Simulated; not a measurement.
Given:

```
O2Si
1.0
    4.99265     0.00000     0.00000
    0.00000     4.99265     0.00000
    0.00000     0.00000     6.93393
Si O
4 8
Direct
  0.30134   0.30134   0.50000
  0.19866   0.80134   0.75000
  0.69866   0.69866   0.00000
  0.80134   0.19866   0.25000
  0.10643   0.23861   0.32011
  0.26139   0.60643   0.57011
  0.89357   0.76139   0.82011
  0.73861   0.39357   0.07011
  0.60643   0.26139   0.42989
  0.76139   0.89357   0.17989
  0.39357   0.73861   0.92989
  0.23861   0.10643   0.67989
```

Space group of this cell: P4_12_12. The cell is taken as given.

The current runs along the normal of the first two printed vectors, the (001) plane. All runs by the program, plane waves and PAW, without spin-orbit coupling; the base is r2SCAN.

```
run                                                      mean pressure (GPa)  gap (eV)  mid-gap κ (1/Å)
-------------------------------------------------------  -------------------  --------  ---------------
base                                                                     0.1      6.34            0.545
all lengths scaled by 0.98                                              12.1      6.63            0.561
all lengths scaled by 1.02                                              -9.2         ?                ?
lengths across the current scaled by 0.98, ions clamped                  7.8         ?                ?
lengths across the current scaled by 1.02, ions clamped                 -6.4      6.09            0.536
lengths along the current scaled by 0.97, ions clamped                   5.8         ?                ?
lengths along the current scaled by 1.03, ions clamped                  -4.8      6.17            0.533
```

### Question
Some entries are withheld; supply them.

### Answer

- all lengths scaled by 1.02, gap (eV): 5.99
- all lengths scaled by 1.02, mid-gap κ (1/Å): 0.528
- lengths across the current scaled by 0.98, ions clamped, gap (eV): 6.54
- lengths across the current scaled by 0.98, ions clamped, mid-gap κ (1/Å): 0.553
- lengths along the current scaled by 0.97, ions clamped, gap (eV): 6.46
- lengths along the current scaled by 0.97, ions clamped, mid-gap κ (1/Å): 0.556
